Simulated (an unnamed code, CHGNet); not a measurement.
For WO₃ (P4/nmm, No. 129; high-temperature phase), the machine-learned potential CHGNet 0.3.0 (trained on PBE and PBE+U data) gives:

| Property | Value |
|---|---|
| equilibrium lattice constant a | 5.446 Å |
| c axis length | 3.903 Å |

Problem. What does LDA (PAW; the unnamed code) give for the same quantities?

Solution. 
- lattice constant a: 5.286 Å (decreases by 2.9 %)
- lattice parameter c: 3.882 Å (decreases by 0.5 %)

Changes are worked out from the printed values.

Unless a cell is named, each level is at its own relaxed cell (CHGNet 0.3.0 14.47, LDA 13.56 Å³/atom).

Levels without +SOC leave out spin–orbit coupling, which shifts energies and cells of such heavy elements.

The unnamed code's density-functional and Hartree–Fock values are scalar-relativistic unless marked +SOC, with PAW data made under PBE.
